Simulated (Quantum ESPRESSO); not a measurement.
# Convergence series on GaCuSe₂ (I-42d, 8 atoms in the cell)

```xyz
8
Lattice="-2.7504 2.7504 5.4541 2.7504 -2.7504 5.4541 2.7504 2.7504 -5.4541" Properties=species:S:1:pos:R:3 pbc="T T T"
Ga     2.7504     0.0000     2.7270
Ga     0.0000     0.0000     5.4541
Cu     0.0000     2.7504     2.7270
Cu     0.0000     0.0000     0.0000
Se     1.3752     1.3544    -1.3635
Se     1.3544     4.1256     1.3635
Se     1.3752     1.3960     4.0905
Se     1.3960    -1.3752     6.8176
```

Level of theory: PBE, PSlibrary PAW (PBE) pseudopotentials (plane waves; Quantum ESPRESSO 7.5).

The starting cell comes from a database of computed structures (which also holds hypothetical and non-ambient phases and stackings), without a prior relaxation at this level. Its lattice was rescaled by a random factor within 2.5 % of one. Spin polarisation is off. In the base run, with a pressure of about 7 GPa the cell is away from its equilibrium volume at this level. The run gives no clean gap (levels at the Fermi energy touch, overlap or are partly filled at this smearing), which alone does not show that the compound is a metal. Without a gap this mesh is coarse (it stands for a supercell whose shortest vector is 17 Å).

Held fixed: occupations = smearing; smearing = fd; degauss = 0.0099958 Ry; K_POINTS = automatic 3 3 3 0 0 0; conv_thr = 1e-11 Ry. Moved along with it: ecutrho.

ΔF is the free energy per atom less that of the last row (70 Ry).

```
ecutwfc  ΔF (meV/atom)  pressure (GPa)  largest force (eV/Å)  plane waves  iterations
-------  -------------  --------------  --------------------  -----------  ----------
28 Ry            339.2            1.45                 0.863         2817          11
35 Ry            141.9            7.25                 0.636         3910          13
42 Ry             48.5            5.84                 0.319         5137          13
49 Ry             11.4            7.18                 0.234         6491          13
70 Ry             0.00            7.41                 0.216        11038          18
```

Energy within 0.5 meV/atom of the last row: only the last setting itself: the one before it still differs by 11 meV/atom, so the series does not show convergence to this tolerance.

Largest force within 0.02 eV/Å of the last row: from ecutwfc = 49 Ry on; the one before it is off by 0.10 eV/Å. Only the last setting checks this, so the series should go further.
